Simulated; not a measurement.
System: Fe2P (P-62m, No. 189). Method: r²SCAN+rVV10 (PAW).

Run with plane-wave cutoff 560 eV, 12×12×16 k mesh (along the axes of the cell as run), Fermi–Dirac smearing 0.05 eV, spin-polarised with parallel moments, scalar-relativistic PAW data made under PBE.

The volume scan:

```
V (Å³/atom)  E − E_lowest (meV/atom)
-----------  -----------------------
10.433                         13.64
10.650                          3.27
10.867                          0.00
11.085                          3.01
11.302                         11.55
```

Question: Fit the third-order Birch–Murnaghan equation and give B0 and B′.

Answer: V0 = 10.867 Å³/atom, B0 = 231 GPa, B′ = 5.2 (fit to the energies at full precision).

Shape and atoms are relaxed at each volume.

Note: the magnetic order was assumed, not searched for or taken from measurement; the bulk modulus comes from volumes at which shape and atoms were relaxed.

Static lattice: no zero-point or thermal effects.

The program is a first-principles code.
